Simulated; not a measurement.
Relaxation of the outer planes of the (312) surface of beta tin in its 1x1 cell, outermost plane spacing 1.22 Å in the ideal cut.

Calculation: PBE (plane waves to 420 eV, PAW).

Model: 18-atom slab, 9.8 Å thick at the start (thin: even the middle plane buckles on relaxing, so the spacings, like the levels, are this slab's own and not those of a surface on bulk tin), 9x4x1 mesh, Fermi-Dirac 0.1 eV, dipole correction, all atoms relaxed; start symmetry kept, larger cells not searched; no spin, no spin-orbit, no U.

```json
[
 {"plane": "1", "atoms": "2 Sn", "bulk spacing to the next (Å)": "1.223", "relaxed spacing (Å)": "[?]", "change (%)": "[?]", "rumpling (Å)": "0.09"},
 {"plane": "2", "atoms": "2 Sn", "bulk spacing to the next (Å)": "1.223", "relaxed spacing (Å)": "1.692", "change (%)": "38.3", "rumpling (Å)": "0.50"}
]
```

Some entries are withheld; supply them.


- 1, relaxed spacing (Å): 0.591
- 1, change (%): -51.7
